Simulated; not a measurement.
# monoclinic HfO2: the defect Hf interstitial

Method: PBE, PAW (plane waves to 420 eV). Cell: 96 sites, 2×2×2; final energies on a 2×2×2 shifted mesh. Site at the start: void with 2O nearest, no. 2. Energies of charged states are corrected for periodic images (point charge plus alignment at distant sites). Dielectric constants: PBE linear response of the host. Host gap at this level: 4.04 eV. These values are not converged in cell size to better than tenths of an eV. PBE underestimates the host's gap, which shifts levels and can delocalise carriers. Spin–orbit coupling is left out, which matters for these heavy elements. Each state is the lowest found from its start.

Formation energies E_f are given with the Fermi level at the valence-band maximum. Chemical conditions: Hf-rich (Δμ(Hf) = 0.00 eV; only phases computed here count, gases as isolated molecules at 0 K); O-rich (Δμ(Hf) = -10.38 eV; only phases computed here count, gases as isolated molecules at 0 K). Reference phases: Hf: hcp Hf.

The name describes the start; the neighbours show where the added atom ended. One Hf also lies 2.6 to 2.7 Å from it in every charge state, and in the neutral state a seventh O lies just past the limit, at 2.54 Å.

```tsv
charge	moment (μB)	point group	largest move off a lattice site (Å)	O neighbours of the added atom within 2.5 Å at the end (Å)	image correction with alignment (eV)	E_f, Hf-rich (eV)	E_f, O-rich (eV)
+4	not spin-polarised	C1	0.55	O 1.99, O 2.01, O 2.09, O 2.09, O 2.16, O 2.28, O 2.48	3.01	-6.46	3.92
+3	1.0	C1	0.49	O 2.04, O 2.06, O 2.11, O 2.12, O 2.18, O 2.31, O 2.43	2.01	-4.13	6.25
+2†	not spin-polarised	–	0.52	O 2.12, O 2.12, O 2.13, O 2.18, O 2.18, O 2.31, O 2.48	1.17	–	–
+1	1.0	C1	0.45	O 2.13, O 2.16, O 2.17, O 2.18, O 2.27, O 2.32, O 2.49	0.50	1.81	12.20
0	not spin-polarised	C1	0.42	O 2.12, O 2.18, O 2.21, O 2.22, O 2.30, O 2.34	0.00	5.33	15.71
```

† Not settled in this cell, so no level is given: charge +2: no spin-polarised start tried. The neutral state was also run only without spin polarisation, so a magnetic state could lie lower and shift ε(+1/0).

Point groups are those of the whole cell at tolerances of 0.03 and 0.1 Å ("near" where only the looser one holds); none is given for unsettled states.

Transition levels above the valence-band maximum: ε(+4/+3) = 2.33 eV; ε(+1/0) = 3.51 eV. With a charge missing or unsettled, these needn't be thermodynamic levels.

Flagged in the runs: a doubtful potential alignment, a host whose relaxation on this sampling wasn't shown to rest, a strain field that reaches the edge of the cell.
